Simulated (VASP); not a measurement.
**Bulk modulus of rock-salt alkali halides: LDA against PBE**

VASP (plane waves, PAW); cells keep the symmetry of their structure type. Static lattice, from a third-order Birch-Murnaghan fit over five volumes at each level.

Here x stands for PBE B0 and y for LDA B0.

```
solid  PBE B0 (GPa)  LDA B0 (GPa)  cut-off (eV)
-----  ------------  ------------  ------------
RbBr           11.8             ?           520
RbCl           14.2          21.8           520
NaI            15.1          20.8           520
KCl            16.2          24.2           520
LiBr           25.8          33.3           520
LiCl           31.8          40.8           520
NaF            45.0          61.5           520
LiF            67.5          86.5           520
```

Taking a straight line for y over the 7 complete rows: With u = x - 31, the rows have u = -16.800, -15.900, -14.800, -5.200, 0.800, 14.000, 36.500. Means: u -0.20000, y 41.27. About the means, the sum of products is 2880.4 and the sum of squares of u is 2309.7; the slope is their ratio. Least squares gives y = 41.52 + 1.2471·u. Residuals (row less fit): 1.23, -0.89, 1.14, -1.74, -1.72, 2.52, -0.54; standard error 1.80 (degrees of freedom: 5). The slope is 1.25 with a standard error of 0.037.

### Question
Predict the withheld y at x = 11.8 from the fit, and compare with the calculation.

### Answer
u = -19.200, so y = 41.52 + 1.2471 × (-19.200) = 17.58 GPa. The calculation gives 18.4 GPa, 0.82 GPa above the prediction (1.2 % of the range of y in the table). The row lies outside the fitted rows, so this is an extrapolation. From the scatter of the fitted rows alone, a prediction at this place has a standard error of 2.05 GPa, so the miss is 0.4 times that.

The rows are a random draw from the solids of this series computed here; series whose standard error about the line passes 12 to 30 % of the range of y, or with no trend, aren't shown in this form.
